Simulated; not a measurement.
Defect: Te vacancy in rhombohedral GeTe, neutral cell. All values below come from PBE, PAW (plane waves to 420 eV).

Cell of 54 host sites held at the relaxed PBE lattice; one k-point at (0.125, 0.250, 0.250); Fermi-Dirac width 0.01 eV, spin-restricted; finite-size errors left in. Energies are static. Spin-orbit coupling is left out. The charge state is imposed; whether it is stable for some Fermi level was not computed. Forms of the defect that were not tried may lie lower.

Barriers: single points on a 2×2×2 k-point mesh shifted by half a step along c at the bands' geometries (they differ from the bands' own by up to 0.16 eV, and are uncertain by about as much).

Relaxed starting cell (atoms counted from 1):

```yaml
crystal:
  lattice:
    - [12.67939, 0.00000, 0.00000]
    - [-6.33969, 10.98067, 0.00000]
    - [0.00000, 0.00000, 10.92279]
  atoms:
    - { symbol: Ge, position: [0.24938, 0.12804, 0.09042] }
    - { symbol: Ge, position: [0.22038, 0.44562, 0.10933] }
    - { symbol: Ge, position: [0.22016, 0.78099, 0.10859] }
    - { symbol: Ge, position: [0.56819, 0.11553, 0.10116] }
    - { symbol: Ge, position: [0.56253, 0.44692, 0.10319] }
    - { symbol: Ge, position: [0.55041, 0.77358, 0.10058] }
    - { symbol: Ge, position: [0.88807, 0.03689, 0.10693] }
    - { symbol: Ge, position: [0.89819, 0.45346, 0.11555] }
    - { symbol: Ge, position: [0.87911, 0.81125, 0.10453] }
    - { symbol: Te, position: [0.00150, 0.33827, 0.24846] }
    - { symbol: Te, position: [0.99835, 0.67682, 0.24500] }
    - { symbol: Te, position: [0.33704, 0.00473, 0.24068] }
    - { symbol: Te, position: [0.33638, 0.33487, 0.23847] }
    - { symbol: Te, position: [0.33157, 0.66858, 0.24095] }
    - { symbol: Te, position: [0.67368, 0.99583, 0.23238] }
    - { symbol: Te, position: [0.66927, 0.33578, 0.24248] }
    - { symbol: Te, position: [0.66608, 0.66929, 0.23544] }
    - { symbol: Ge, position: [0.11049, 0.22384, 0.44052] }
    - { symbol: Ge, position: [0.09762, 0.54341, 0.41482] }
    - { symbol: Ge, position: [0.11941, 0.88978, 0.44033] }
    - { symbol: Ge, position: [0.44487, 0.22369, 0.43980] }
    - { symbol: Ge, position: [0.44343, 0.55770, 0.43568] }
    - { symbol: Ge, position: [0.44354, 0.89096, 0.43861] }
    - { symbol: Ge, position: [0.77791, 0.22113, 0.43795] }
    - { symbol: Ge, position: [0.78204, 0.55955, 0.43925] }
    - { symbol: Ge, position: [0.77406, 0.88703, 0.43774] }
    - { symbol: Te, position: [0.22525, 0.11566, 0.57890] }
    - { symbol: Te, position: [0.21703, 0.44245, 0.56844] }
    - { symbol: Te, position: [0.22107, 0.78102, 0.57644] }
    - { symbol: Te, position: [0.55383, 0.11013, 0.57634] }
    - { symbol: Te, position: [0.55320, 0.44839, 0.57463] }
    - { symbol: Te, position: [0.55361, 0.77682, 0.57429] }
    - { symbol: Te, position: [0.88590, 0.11037, 0.57637] }
    - { symbol: Te, position: [0.88582, 0.44210, 0.57321] }
    - { symbol: Te, position: [0.88873, 0.77993, 0.57636] }
    - { symbol: Ge, position: [0.00334, 0.00276, 0.76970] }
    - { symbol: Ge, position: [0.00339, 0.33611, 0.77041] }
    - { symbol: Ge, position: [0.00230, 0.66817, 0.77246] }
    - { symbol: Ge, position: [0.32258, 0.99125, 0.76613] }
    - { symbol: Ge, position: [0.32498, 0.32852, 0.76811] }
    - { symbol: Ge, position: [0.33749, 0.66932, 0.77734] }
    - { symbol: Ge, position: [0.66229, 0.00985, 0.77190] }
    - { symbol: Ge, position: [0.67481, 0.33855, 0.77214] }
    - { symbol: Ge, position: [0.66054, 0.64953, 0.76499] }
    - { symbol: Te, position: [0.10565, 0.22141, 0.90847] }
    - { symbol: Te, position: [0.11029, 0.55631, 0.90970] }
    - { symbol: Te, position: [0.10495, 0.88554, 0.90951] }
    - { symbol: Te, position: [0.43755, 0.22135, 0.90991] }
    - { symbol: Te, position: [0.44283, 0.55448, 0.90755] }
    - { symbol: Te, position: [0.44118, 0.89006, 0.91040] }
    - { symbol: Te, position: [0.77626, 0.22566, 0.90888] }
    - { symbol: Te, position: [0.77588, 0.55395, 0.90877] }
    - { symbol: Te, position: [0.77463, 0.88984, 0.90381] }
```

End state 1 differs by these moves (Å; atoms that move under 0.08 Å are left out):

| atom | element | Δx | Δy | Δz |
|---|---|---|---|---|
| 1 | Ge | -0.25 | -0.17 | 0.16 |
| 2 | Ge | -0.19 | 0.04 | -0.07 |
| 3 | Ge | 0.02 | 0.05 | -0.09 |
| 4 | Ge | -0.18 | -0.07 | 0.04 |
| 5 | Ge | 0.07 | 0.06 | 0.00 |
| 6 | Ge | 0.01 | 0.04 | 0.09 |
| 7 | Ge | -0.46 | 0.77 | -0.01 |
| 8 | Ge | -0.11 | -0.31 | -0.18 |
| 9 | Ge | 0.39 | -0.27 | 0.00 |
| 10 | Te | -0.10 | -0.11 | -0.08 |
| 11 | Te | 0.07 | -0.10 | -0.04 |
| 13 | Te | -0.13 | 0.04 | -0.04 |
| 14 | Te | -0.08 | -0.01 | 0.01 |
| 15 | Te | -0.17 | 0.01 | 0.11 |
| 16 | Te | -0.05 | -0.09 | 0.01 |
| 18 | Ge | 0.86 | 0.01 | 0.03 |
| 19 | Ge | 0.14 | 0.03 | 0.24 |
| 20 | Ge | -0.11 | -0.36 | -0.30 |
| 21 | Ge | -0.56 | 0.12 | -0.07 |
| 22 | Ge | 0.04 | 0.09 | 0.02 |
| 24 | Ge | -0.07 | -0.02 | 0.12 |
| 25 | Ge | -0.08 | -0.09 | -0.02 |
| 26 | Ge | 0.02 | 0.09 | 0.04 |
| 27 | Te | -2.16 | -1.23 | -3.62 |
| 28 | Te | 0.12 | -0.02 | 0.02 |
| 29 | Te | -0.06 | -0.13 | -0.08 |
| 30 | Te | -0.20 | 0.01 | 0.03 |
| 32 | Te | -0.05 | 0.06 | 0.05 |
| 35 | Te | 0.01 | -0.06 | -0.09 |
| 36 | Ge | -0.15 | -0.04 | 0.05 |
| 39 | Ge | 0.20 | 0.12 | 0.08 |
| 41 | Ge | -0.05 | -0.04 | -0.10 |
| 42 | Ge | 0.15 | -0.01 | -0.23 |
| 43 | Ge | -0.08 | -0.04 | 0.01 |
| 44 | Ge | -0.10 | 0.16 | 0.04 |
| 52 | Te | -0.09 | 0.03 | 0.02 |

Problem. What is the computed forward and backward barriers to end state 1 (PBE, PAW)?

Solution. forward 1.69 eV, backward 1.69 eV; at the saddle point atom 27 has neighbours Ge at 2.73, Ge at 2.77, Ge at 2.78, Ge at 3.49 Å. The saddle point's order was not checked.
